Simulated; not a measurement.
End structure of the (10-12) surface of MgB2 in its 1x1 cell (cut with top plane B, bottom plane B), outermost plane spacing 0.49 Å in the ideal cut (one of several cuts of this face), with 2 B a cell over the bulk's ratio:

```yaml
crystal:
  lattice:
    - [3.07641, 0.00000, 0.00000]
    - [0.00000, 6.38670, 0.00000]
    - [0.00000, 0.00000, 27.00000]
  atoms:
    - { symbol: B, position: [0.00000, 0.31549, 0.30373] }
    - { symbol: B, position: [0.50000, 0.27683, 0.31247] }
    - { symbol: Mg, position: [0.50000, 0.65747, 0.33901] }
    - { symbol: B, position: [0.50000, 0.03540, 0.35230] }
    - { symbol: B, position: [0.00000, 0.92586, 0.36924] }
    - { symbol: Mg, position: [0.00000, 0.30564, 0.39387] }
    - { symbol: B, position: [0.00000, 0.69236, 0.40820] }
    - { symbol: B, position: [0.50000, 0.57403, 0.42739] }
    - { symbol: Mg, position: [0.50000, 0.95626, 0.44523] }
    - { symbol: B, position: [0.50000, 0.34319, 0.46330] }
    - { symbol: B, position: [0.00000, 0.22210, 0.48242] }
    - { symbol: Mg, position: [0.00000, 0.60785, 0.50000] }
    - { symbol: B, position: [0.00000, 0.99360, 0.51758] }
    - { symbol: B, position: [0.50000, 0.87251, 0.53670] }
    - { symbol: Mg, position: [0.50000, 0.25944, 0.55477] }
    - { symbol: B, position: [0.50000, 0.64167, 0.57261] }
    - { symbol: B, position: [0.00000, 0.52334, 0.59180] }
    - { symbol: Mg, position: [0.00000, 0.91006, 0.60613] }
    - { symbol: B, position: [0.00000, 0.28984, 0.63076] }
    - { symbol: B, position: [0.50000, 0.18030, 0.64770] }
    - { symbol: Mg, position: [0.50000, 0.55822, 0.66099] }
    - { symbol: B, position: [0.50000, 0.93887, 0.68753] }
    - { symbol: B, position: [0.00000, 0.90020, 0.69627] }
```

Slab: 23 atoms, B16Mg7, 10.8 Å thick at the start; k 12x6x1, smearing 0.1 eV, dipole-corrected; all atoms relaxed; start symmetry kept, larger cells not searched; no spin, no spin-orbit, no U.

Predict the work function of the top face from PBE.

4.41 eV
